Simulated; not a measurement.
Take BaTe in the rock salt structure (space group Fm-3m, No. 225) as the base.

```xyz
2
Lattice="0.0000 3.4707 3.4707 3.4707 0.0000 3.4707 3.4707 3.4707 0.0000" Properties=species:S:1:pos:R:3 pbc="T T T"
Ba     0.0000     0.0000     0.0000
Te     3.4707     3.4707     3.4707
```

Cartesian axes are those of the cell as printed.

Calculations: PBEsol, PAW, 420 eV (scalar-relativistic without spin-orbit coupling).

Strains are applied to the cell and any free atomic positions relax.

One change was made to it. Results:

The band gap falls by 0.02 eV to 1.44 eV; the valence-band top at Γ (three highest levels, from the VBM) changes from 0.00, 0.00, 0.00 eV to 0.00, -0.02, -0.04 eV; the smallest direct gap shrinks by 0.024 eV, from 1.82 eV to 1.79 eV.

Which of these changes matches the shifts?
A. tensor shear ε_xy = +2.00 %
B. tensor shear ε_xy = +0.57 %
C. tensor shear ε_xy = +1.71 %

B, tensor shear ε_xy = +0.57 %. For comparison, the band gap in the other runs: tensor shear ε_xy = +1.71 % gives 1.40 eV; tensor shear ε_xy = +2.00 % gives 1.39 eV.

With Te present, leaving out spin-orbit coupling can change the band edges. No phonon test of stability was made.
